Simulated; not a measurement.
A 64-atom cell of In vacancy + 1 H in zinc-blende InAs, charge 0, off equilibrium (a step of a relaxation). The numbers are results of PBE, PAW (plane waves to 420 eV), not measurements. 2×2×2 shifted k-points, no spin polarisation. The relaxation began from host sites, with small random moves. Other starts of this defect can end lower.

```
64
Lattice="12.371 0.000 0.000 0.000 0.000 -12.371 0.000 12.371 0.000" Properties=species:S:1:pos:R:3 pbc="T T T"
In    -0.005     3.097    -3.087
In     3.093     3.084    -0.002
In     3.095     0.006    -3.086
As     1.550     4.646    -1.543
As     1.554     1.551    -4.640
As     4.646     1.553    -1.547
As     4.640     4.640    -4.648
In     0.001     6.186     0.009
In     0.003     9.270    -3.095
In     3.098     9.285    -0.003
In     3.084     6.187    -3.090
As     1.518    10.795    -1.590
As     1.538     7.735    -4.639
As     4.638     7.736    -1.555
As     4.637    10.826    -4.648
In    -0.006     0.005    -6.181
In     0.007     3.089    -9.274
In     3.097     3.092    -6.178
In     3.101    -0.002    -9.283
As     1.552     4.645    -7.728
As     1.559     1.587   -10.783
As     4.646     1.547    -7.726
As     4.639     4.648   -10.828
In     0.007     6.183    -6.181
In     0.005     9.278    -9.271
In     3.088     9.272    -6.189
In     3.094     6.181    -9.286
As     1.544    10.820    -7.725
As     1.539     7.733   -10.830
As     4.630     7.734    -7.734
As     4.645    10.818   -10.824
In     6.184    -0.001    -0.009
In     6.182     3.086    -3.089
In     9.280     3.094     0.009
In     9.286     0.004    -3.091
As     7.736     4.638    -1.538
As     7.727     1.554    -4.637
As    10.778     1.520    -1.519
As    10.832     4.636    -4.645
In     6.181     6.178    -0.003
In     6.192     9.274    -3.097
In     9.275     9.285    -0.006
In     9.280     6.177    -3.093
As     7.737    10.829    -1.553
As     7.725     7.729    -4.636
As    10.827     7.728    -1.538
As    10.818    10.821    -4.636
In     6.192     0.006    -6.187
In     6.193     3.087    -9.280
In     9.270     3.093    -6.185
In     9.283     0.006    -9.284
As     7.733     4.634    -7.725
As     7.737     1.539   -10.823
As    10.829     1.542    -7.739
As    10.819     4.644   -10.820
In     6.193     6.184    -6.180
In     6.177     9.275    -9.279
In     9.270     9.281    -6.188
In     9.283     6.185    -9.271
As     7.729    10.829    -7.740
As     7.727     7.731   -10.818
As    10.818     7.738    -7.731
As    10.860    10.788   -10.793
H      0.650    -0.635    -0.706
```

Which atoms (counted from 1) feel the largest forces, and how much energy is released by the end of this relaxation?


```json
[
 {"atom": "As12", "Fx": "0.24", "Fy": "0.36", "Fz": "0.36", "size (eV/Å)": "0.56"},
 {"atom": "As63", "Fx": "-0.24", "Fy": "0.41", "Fz": "-0.28", "size (eV/Å)": "0.55"}
]
```
Relaxation lowers the energy by 0.41 eV.
